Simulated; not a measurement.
PbI2 (P3m1, No. 156, 30 atoms in the cell; start mp-580202), treated with r²SCAN (plane waves, PAW).

From the output:

```
Crystal: 30 atoms, lattice volume = 1356.943 Å³
Basis set: ecut = 560 eV, 40621 PW (Γ), exchange–correlation on 108×108×1728 points (27 copies of the dense FFT grid, shifted against one another)
Bands: 288, of which v1, the nominal top of the filled ones, is band 240 counted from 1 (239 counted from 0)
Symmetry: 6 space group operations
Space group: P3m1 (ITA 156), of the structure as read, at distance tolerance 1.1e-4 Å
k-points: 7 of 36 (time reversal used)
Functional: x = r2scan, c = r2scan; τ floored in thin density (d = 2e-4 eV/Å³)
SCF iter   1: F=—  HF=-269792.039937 eV  |F-HF|=—  |Δ(HF+E_count)|=         —  Δρ=3.50e-3  dr2=1.61e-1  dr2_τ=2.66e-2
SCF iter   2: F=—  HF=-269792.056760 eV  |F-HF|=—  |Δ(HF+E_count)|=   1.68e-2  Δρ=1.55e-3  dr2=3.29e-2  dr2_τ=8.00e-4
  ...
SCF iter  10: F=—  HF=-269792.056092 eV  |F-HF|=—  |Δ(HF+E_count)|=   4.07e-9  Δρ=5.18e-7  dr2=1.03e-8  dr2_τ=9.00e-11
SCF iter  11: F=-269792.056092 eV  HF=-269792.056092 eV  |F-HF|=4.66e-10  |Δ(HF+E_count)|=   3.96e-9  Δρ=1.44e-7  dr2=6.61e-10  dr2_τ=9.68e-12
SCF 1 converged in 11 iterations: F = -269792.056092 eV  dr2 = 6.61e-10
WARN: pass on a band path, mesh or list of k-points …
SCF converged after 11 iterations
  ...
  atom   6  Pb    -0.00000000     0.00000000     0.00038132
  atom   7  Pb    -0.00000000     0.00000000    -0.00292744
  atom   8  Pb    -0.00000000     0.00000000     0.00012362
  atom   9  Pb     0.00000000     0.00000000    -0.00068047
  atom  10  Pb    -0.00000000    -0.00000000     0.00038446
  atom  11  I     -0.00000000     0.00000000     0.00000692
  atom  12  I      0.00000000    -0.00000000     0.00137185
  atom  13  I     -0.00000000     0.00000000    -0.00038131
  atom  14  I     -0.00000000     0.00000000     0.00016965
  atom  15  I     -0.00000000     0.00000000    -0.00011768
  atom  16  I     -0.00000000     0.00000000    -0.00020762
  atom  17  I     -0.00000000     0.00000000    -0.00032985
  atom  18  I      0.00000000     0.00000000     0.00030053
  atom  19  I      0.00000000     0.00000000     0.00014547
  atom  20  I      0.00000000     0.00000000    -0.00001938
  atom  21  I     -0.00000000     0.00000000     0.00030691
  atom  22  I      0.00000000    -0.00000000     0.00023427
  atom  23  I      0.00000000    -0.00000000     0.00047026
  atom  24  I      0.00000000     0.00000000    -0.00008579
  atom  25  I      0.00000000     0.00000000     0.00138812
  atom  26  I     -0.00000000     0.00000000     0.00138886
  atom  27  I      0.00000000     0.00000000     0.00017433
  atom  28  I     -0.00000000     0.00000000    -0.00000523
  atom  29  I     -0.00000000    -0.00000000     0.00128668
  atom  30  I      0.00000000    -0.00000000    -0.00006514
--- Stress (GPa, compression-positive) ---
        0.000927      -0.000000       0.000000
       -0.000000       0.000927       0.000000
        0.000000       0.000000      -0.002325
  P = ⅓ Tr σ = -0.0002 GPa (-0.002 kbar)
```

Write an input file that could have produced this run (the log leaves some choices open).

Several could match; the one computed here: 
Input:
```yaml
crystal:
  lattice:
    - [4.6267377325, 0.0, 0.0]
    - [-2.3133688662, 4.006872413, 0.0]
    - [0.0, 0.0, 73.1949710024]
  atoms:
    - { symbol: Pb, position: [0.0, 0.0, 0.8267019049] }
    - { symbol: Pb, position: [0.3333333333, 0.6666666667, 0.3266606933] }
    - { symbol: Pb, position: [0.3333333333, 0.6666666667, 0.5266710562] }
    - { symbol: Pb, position: [0.3333333333, 0.6666666667, 0.12666546] }
    - { symbol: Pb, position: [0.0, 0.0, 0.9266526057] }
    - { symbol: Pb, position: [0.3333333333, 0.6666666667, 0.4266655353] }
    - { symbol: Pb, position: [0.3333333333, 0.6666666667, 0.7266416982] }
    - { symbol: Pb, position: [0.3333333333, 0.6666666667, 0.2266583928] }
    - { symbol: Pb, position: [0.3333333333, 0.6666666667, 0.0267079203] }
    - { symbol: Pb, position: [0.3333333333, 0.6666666667, 0.626654434] }
    - { symbol: I, position: [0.0, 0.0, 0.1012176538] }
    - { symbol: I, position: [0.3333333333, 0.6666666667, 0.9011941919] }
    - { symbol: I, position: [0.0, 0.0, 0.6012071618] }
    - { symbol: I, position: [0.6666666667, 0.3333333333, 0.8521497904] }
    - { symbol: I, position: [0.0, 0.0, 0.3012116942] }
    - { symbol: I, position: [0.0, 0.0, 0.2012100762] }
    - { symbol: I, position: [0.0, 0.0, 0.4012173556] }
    - { symbol: I, position: [0.6666666667, 0.3333333333, 0.1521112369] }
    - { symbol: I, position: [0.6666666667, 0.3333333333, 0.3521074516] }
    - { symbol: I, position: [0.3333333333, 0.6666666667, 0.8012585842] }
    - { symbol: I, position: [0.0, 0.0, 0.0012634751] }
    - { symbol: I, position: [0.6666666667, 0.3333333333, 0.5521166165] }
    - { symbol: I, position: [0.6666666667, 0.3333333333, 0.0521551474] }
    - { symbol: I, position: [0.6666666667, 0.3333333333, 0.6521011861] }
    - { symbol: I, position: [0.6666666667, 0.3333333333, 0.7520730894] }
    - { symbol: I, position: [0.6666666667, 0.3333333333, 0.9520838466] }
    - { symbol: I, position: [0.6666666667, 0.3333333333, 0.2521049552] }
    - { symbol: I, position: [0.0, 0.0, 0.5012214373] }
    - { symbol: I, position: [0.0, 0.0, 0.7011821778] }
    - { symbol: I, position: [0.6666666667, 0.3333333333, 0.4521131712] }
basis:
  ecutwfc: 560
  ecutrho_ratio: 4
  xc_grid: 3
kpoints:
  mp_grid: { grid: [6, 6, 1] }
  band_path:
    path:
      - [0.0, 0.0, 0.0]
      - [0.071429, 0.0, 0.0]
      - [0.142857, 0.0, 0.0]
      - [0.214286, 0.0, 0.0]
      - [0.285714, 0.0, 0.0]
      - [0.357143, 0.0, 0.0]
      - [0.428571, 0.0, 0.0]
      - [0.5, 0.0, 0.0]
      - [0.458333, 0.083333, 0.0]
      - [0.416667, 0.166667, 0.0]
      - [0.375, 0.25, 0.0]
      - [0.333333, 0.333333, 0.0]
      - [0.296296, 0.296296, 0.0]
      - [0.259259, 0.259259, 0.0]
      - [0.222222, 0.222222, 0.0]
      - [0.185185, 0.185185, 0.0]
      - [0.148148, 0.148148, 0.0]
      - [0.111111, 0.111111, 0.0]
      - [0.074074, 0.074074, 0.0]
      - [0.037037, 0.037037, 0.0]
      - [0.0, 0.0, 0.5]
      - [0.071429, 0.0, 0.5]
      - [0.142857, 0.0, 0.5]
      - [0.214286, 0.0, 0.5]
      - [0.285714, 0.0, 0.5]
      - [0.357143, 0.0, 0.5]
      - [0.428571, 0.0, 0.5]
      - [0.5, 0.0, 0.5]
      - [0.458333, 0.083333, 0.5]
      - [0.416667, 0.166667, 0.5]
      - [0.375, 0.25, 0.5]
      - [0.333333, 0.333333, 0.5]
      - [0.296296, 0.296296, 0.5]
      - [0.259259, 0.259259, 0.5]
      - [0.222222, 0.222222, 0.5]
      - [0.185185, 0.185185, 0.5]
      - [0.148148, 0.148148, 0.5]
      - [0.111111, 0.111111, 0.5]
      - [0.074074, 0.074074, 0.5]
      - [0.037037, 0.037037, 0.5]
    npoints: 1
hamiltonian:
  xc: r2scan
  dispersion: none
  pseudopotentials: { kind: paw }
scf:
  occupations: { method: fermi_dirac, width: 0.01 }
  convergence: { dr2_threshold: 0.000000003 }
output:
  forces: true
  stress: true
  eigenvalues: true
  write_bands: true
```

The PAW data were made under PBE.

A start named mp-… is a Materials Project structure, which need not be a measured phase.

The program is a first-principles code.
